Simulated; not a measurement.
Base system: Ca₃P₂ (space group P-3m1, No. 164; a hypothetical phase, not in the database extracts checked).

```
CELL_PARAMETERS angstrom
      4.67005     0.00000     0.00000
     -2.33502     4.04438     0.00000
      0.00000     0.00000     7.01935
ATOMIC_POSITIONS crystal
  P  0.33333 0.66667 0.23026
  P  0.66667 0.33333 0.76974
  Ca 0.00000 0.00000 0.00000
  Ca 0.33333 0.66667 0.65988
  Ca 0.66667 0.33333 0.34012
```

Cartesian axes are those of the cell as printed.

Computed with r2SCAN, no spin-orbit coupling.

Before the change:

| Quantity | Result |
|---|---|
| Electron mass | 0.67 mₑ along c, 0.89 mₑ across (at K) |
| Valence-band top at Γ | 0.00, -0.76, -0.76 eV |

Perturbation: uniaxial stress, 1 GPa compression along z; all other stress components relax to zero.

### Question
What does the calculation give for the electron mass, strain response and valence-band top at Γ after the change?

### Answer
The electron mass goes from 0.67 mₑ along c, 0.89 mₑ across (at K) to 0.40 mₑ along z, 0.56 mₑ across (at K); the strain response (xx, yy, zz) comes out as (+3.27, +3.27, −10.10) %; the valence-band top at Γ (three highest levels, from the VBM) goes from 0.00, -0.76, -0.76 eV to 0.00, -1.29, -1.29 eV.

The levels and masses belong to the bands next to the band gap. Masses are band curvatures over ±0.01 Å⁻¹ around the edge. Beyond what the load breaks, stability against distortions was not tested.
